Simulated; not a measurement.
The reference is RbVN2 (space group I-42d, No. 122; a = 5.738 Å, c = 8.173 Å; a cell from a computed database, its experimental status unchecked). Axes: x, y, z lie along a, b, c of the conventional cell.

Level of theory: PBEsol (plane waves to 420 eV, PAW, without spin-orbit coupling).

Perturbation: tensor shear ε_xy = +2.67 % (engineering shear γ = 0.0534), atoms relaxed at fixed cell.

Stress of the strained cell less that of the base (GPa, compression positive):
```
   0.16   -1.49    0.00
  -1.49    0.16    0.00
   0.00    0.00    0.11
```

### Question
Which secant stiffness values (nonlinear terms included at this strain) does this give?

### Answer
−Δσ/γ with γ = 2ε = 0.0534: C66 ≈ 28 GPa.

As a check, the harmonic strain energy −½ V₀ Δσ:ε is 4.2 meV/atom; the computed energy rise is 4.2 meV/atom.

Stability against distortions was not tested. Seeded moments were not kept for the base. All final runs are without spin polarisation.

The program is a code for electronic structure.
